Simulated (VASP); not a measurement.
**MgH2: transverse stress against strain**

MgH2 (rutile, P4_2/mnm, 10.155 Å³/atom and stress up to 0.11 GPa in the relaxed cell, c along z) under a strain ε along c (axis z), the other axes held. PBE in VASP (plane waves, PAW), 480 eV, 8×8×10 Γ-centred mesh, Gaussian smearing 0.05 eV; ions are relaxed, or left where forces stay under 0.02 eV/Å, within the symmetry of each cell. Stress is positive for a compressed cell.

Here s stands for strain and y for stress xx.

```
strain (%)  stress xx (GPa)
----------  ---------------
-1.50                  0.53
0.00                   0.08
0.50                  -0.07
1.00                  -0.22
1.50                  -0.37
3.00                      ?
```

Taking a straight line for y over the 5 complete rows: Means: s 0.30000, y -0.010. About the means, the sum of products is -1.5900 and the sum of squares of s is 5.3000; the slope is their ratio. Least squares gives y = 0.080 - 0.3000·s. Residuals (row less fit): 0.000, 0.000, 0.000, 0.000, 0.000; standard error 0.000 (degrees of freedom: 3). The slope gives the elastic constant C13 of about 30 GPa; the rounding of the stresses and the curvature left out limit its accuracy, which the vanishing residuals don't show.

Task: Predict the withheld y at s = 3.00 from the fit, and compare with the calculation.

Result: y = 0.080 - 0.3000 × 3.0 = -0.820 GPa. The calculation gives -0.79 GPa, 0.030 GPa above the prediction (2.3 % of the range of y with this row included). The row lies outside the fitted rows, so this is an extrapolation. The scatter of the fitted rows lies at the last printed digit.

A polynomial of degree 2 through the 10 other runs of the series gives -0.79 there, so most of the miss is curvature that the fit leaves out. Rows are the converged runs of the series near zero and its far end, less any whose ions stayed unrelaxed beside relaxed ones; series whose fitted rows scatter by over a few per cent of the range, as at a crossing or softening among them, aren't shown in this form. Most that stay on the fit to the last digits aren't either.
